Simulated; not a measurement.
# TaP, pressure series

The parent structure is TaP (space group P-6m2, No. 187; a = 3.2818 Å, c = 3.3171 Å; a cell from a computed database, its experimental status unchecked).

Cell and atoms are relaxed at each pressure.

Computed with PBEsol/PAW, without spin-orbit coupling.

Two rows of this table had their results exchanged by mistake.

| pressure | volume per atom (Å³) | shortest distance (Å) | band gap |
|---|---|---|---|
| pressure −2 GPa | 15.62 | 2.526 | zero |
| pressure −1 GPa | 15.26 | 2.507 | zero |
| pressure 0.3 GPa | 15.45 | 2.517 | zero |
| pressure 0.7 GPa | 15.42 | 2.516 | zero |
| pressure 1.5 GPa | 15.36 | 2.513 | zero |
| pressure 3 GPa | 15.54 | 2.522 | zero |
| pressure 5 GPa | 15.12 | 2.501 | zero |
| pressure 7.5 GPa | 14.96 | 2.493 | zero |
| pressure 10 GPa | 14.81 | 2.485 | zero |

**Question.** Which two?

**Answer.** The rows for pressure −1 GPa and pressure 3 GPa: the volume has to fall steadily with pressure, so 15.54 Å³ belongs to pressure −1 GPa and 15.26 Å³ to pressure 3 GPa.

Load acts through the strain it causes; cell and atoms are relaxed under it. Stability against distortions was not tested. Competing high-pressure phases were not computed. The final runs are not spin-polarised. At zero pressure the filled and empty bands overlap by about 0.5 eV, so this phase is metallic at this level.
